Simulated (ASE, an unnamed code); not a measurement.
One thermal frame of NiAl (CsCl type), cell Al27Ni27, started from the crystal [in the CHGNet run: it stayed crystalline; mean temperature 1385 K (target 1430 K); density 5.54 g/cm³, volume +6 % from the start crystal's; mean pressure -0.5 GPa against a target of 0], 1430 K, computed in the unnamed code (plane waves, PAW) at several levels on the same positions and k-sampling (one point, (1/4, 1/4, 1/4)); no spin polarisation or spin-orbit coupling.

The frame comes from MD with CHGNet (ASE). The base level is PBE (cutoff 420 eV), whose static pressure on this k-sampling is 0.7 GPa. On the run's last frame a denser k-mesh moved the forces by 0.032 eV/Å rms, the static pressure by -0.02 GPa and the free energy by 5 meV/atom, which is about how far such values are converged. That check is the base level's. Differences between levels on one k-sampling err less than the absolute values. Cutoffs of the other levels: 500 eV for r2SCAN, the files' default (420 eV for most) otherwise. Volume per atom 12.83 Å³.

```tsv
level	static pressure less the base's (GPa)	rms force change from the base (eV/Å)	cost
PBE	0	0	(base)
r2SCAN	…	0.03	around 2.1 core-minutes (rough)
```

What belongs in the gaps?


- r2SCAN, static pressure less the base's (GPa): -4.7

The unnamed code is a first-principles code.
